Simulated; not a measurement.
## A computed series for HfN: response to strain

The parent structure is HfN in the rock salt structure (space group Fm-3m, No. 225; relaxed with 0.1 eV smearing).

```
CELL_PARAMETERS angstrom
      0.00000     2.27415     2.27415
      2.27415     0.00000     2.27415
      2.27415     2.27415     0.00000
ATOMIC_POSITIONS crystal
  N  0.00000 0.00000 0.00000
  Hf 0.50000 0.50000 0.50000
```

Cartesian axes are those of the cell as printed.

Strains are applied to the cell and any free atomic positions relax; under biaxial strain the out-of-plane vector relaxes too.

The values are results of DFT with PBE, PAW potentials and a 420 eV plane-wave cutoff, without spin-orbit coupling, earlier PAW set, not measurements.

Candidates:
(a) biaxial strain −0.75 %, plane normal [001], relaxed out of plane
(b) strain tensor (xx, yy, zz, yz, xz, xy) = (−0.21, −1.08, +0.43, −1.55, −1.38, +0.69) %
(c) tensor shear ε_xz = −0.87 %
(d) isotropic strain −3.93 %

Notes on the quantities. energy relative to the base: free energy F.

**Question.** Order them by energy relative to the base, lowest first.

**Answer.** (c) tensor shear ε_xz = −0.87 % (+1.3 meV/atom), (a) biaxial strain −0.75 %, plane normal [001], relaxed out of plane (+2.7 meV/atom), (b) strain tensor (xx, yy, zz, yz, xz, xy) = (−0.21, −1.08, +0.43, −1.55, −1.38, +0.69) % (+11 meV/atom), (d) isotropic strain −3.93 % (+153 meV/atom)

Whether these cells are dynamically stable was not tested. All final runs are without spin polarisation. An odd electron count without spin: HfN.
